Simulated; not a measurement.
This input is the reference run, Ge in the diamond structure (space group Fd-3m, No. 227), computed with PBE, no spin-orbit coupling, earlier PAW set:

Input:
```yaml
crystal:
  lattice:
    - [0, 2.8811069163, 2.8811069163]
    - [2.8811069163, 0, 2.8811069163]
    - [2.8811069163, 2.8811069163, 0]
  atoms:
    - { symbol: Ge, position: [0.5, 0.5, 0.5] }
    - { symbol: Ge, position: [0.75, 0.75, 0.75] }
basis: { ecutwfc: 420, ecutrho_ratio: 4, xc_grid: 2, fft_grid_basis: typed }
kpoints: { mp_grid: { grid: [14, 14, 14] } }
hamiltonian:
  xc: pbe
  dispersion: none
  pseudopotentials: { paw: { folder: ./paw }, kind: paw }
scf: { occupations: { method: fermi_dirac, width: 0.05 }, convergence: { dr2_threshold: 0.0000000002 } }
output: { forces: true, stress: true }
checkpoint: { write: state.ck, write_every: 1000 }
```

Problem. Write the input for this change: uniaxial strain ε_yy = −3.65 %, all other strain components held at zero; the atoms relax in the strained cell.

Solution. 
Input:
```yaml
crystal:
  lattice:
    - [0, 2.7759465139, 2.8811069163]
    - [2.8811069163, 0, 2.8811069163]
    - [2.8811069163, 2.7759465139, 0]
  atoms:
    - { symbol: Ge, position: [0.5, 0.5, 0.5] }
    - { symbol: Ge, position: [0.75, 0.75, 0.75] }
basis: { ecutwfc: 420, ecutrho_ratio: 4, xc_grid: 2, fft_grid_basis: typed }
kpoints: { mp_grid: { grid: [14, 14, 14] } }
hamiltonian:
  xc: pbe
  dispersion: none
  pseudopotentials: { paw: { folder: ./paw }, kind: paw }
scf: { occupations: { method: fermi_dirac, width: 0.05 }, convergence: { dr2_threshold: 0.0000000002 } }
relax: { f_tol: 0.005, max_steps: 50 }
output: { forces: true, stress: true }
checkpoint: { write: state.ck, write_every: 1000 }
```
This is the input that was run.

Stability against distortions was not tested. Gaps under 0.05 eV, about the width of the smearing, are given as zero.
